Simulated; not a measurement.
**A computed series for MgTe: pressure series**

Start from MgTe in the wurtzite structure (space group P6_3mc, No. 186; a = 4.608 Å, c = 7.501 Å).

Cell and atoms are relaxed at each pressure.

The values are results of PBE (PAW; 420 eV plane waves; no spin-orbit coupling), not measurements.

Computed cases, in order: 0 GPa (base); pressure 4.5 GPa; pressure 9 GPa; pressure 15 GPa; pressure 22.5 GPa; pressure 30 GPa.

Problem. Between which two neighbouring cases does the space group change?

Solution. Between pressure 15 GPa (P6_3mc (No. 186)) and pressure 22.5 GPa (P6_3/mmc (No. 194)). The whole series: 0 GPa (base): P6_3mc (No. 186); pressure 4.5 GPa: P6_3mc (No. 186); pressure 9 GPa: P6_3mc (No. 186); pressure 15 GPa: P6_3mc (No. 186); pressure 22.5 GPa: P6_3/mmc (No. 194); pressure 30 GPa: P6_3/mmc (No. 194).

From pressure 22.5 GPa on, the axis ratios lie over 15 % from the base's, so the cell there is far from its starting form. Load acts through the strain it causes; cell and atoms are relaxed under it. No phonon test of stability was made. Tetrahedral semiconductors of this kind turn to denser phases somewhere between about 1 and 50 GPa; those were not computed, so compressed cells here can lie past the real transition. Along this pressure series the structure jumps between pressure 15 GPa and pressure 22.5 GPa; cells beyond that are another form of it.
